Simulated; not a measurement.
The reference is Mg$_{2}$Sn (space group Fm-3m, No. 225; a = 6.816 Å). Axes: x, y, z lie along the cube axes.

Computed with PBE (plane waves to 420 eV, PAW, spin-orbit coupling left out).

Strains are applied to the cell and any free atomic positions relax; under biaxial strain the out-of-plane vector relaxes too.

One change was made to it. Results:

```json
[
 {"quantity": "energy relative to the base (free energy F)", "base": "0 meV/atom", "after": "+23 meV/atom"},
 {"quantity": "pressure", "base": "0.0 GPa", "after": "3.9 GPa"}
]
```

What was done to the base?
A) isotropic strain −2.67 %
B) biaxial strain −2.47 %, plane normal [001], relaxed out of plane
C) uniaxial strain ε_xx = −2.52 %
D) biaxial strain +3.27 %, plane normal [111], relaxed out of plane

A, isotropic strain −2.67 %. For comparison, the energy relative to the base in the other runs: uniaxial strain ε_xx = −2.52 % gives +3.8 meV/atom; biaxial strain −2.47 %, plane normal [001], relaxed out of plane gives +8.4 meV/atom; biaxial strain +3.27 %, plane normal [111], relaxed out of plane gives +15 meV/atom.

No phonon test of stability was made.

The program is a first-principles code.
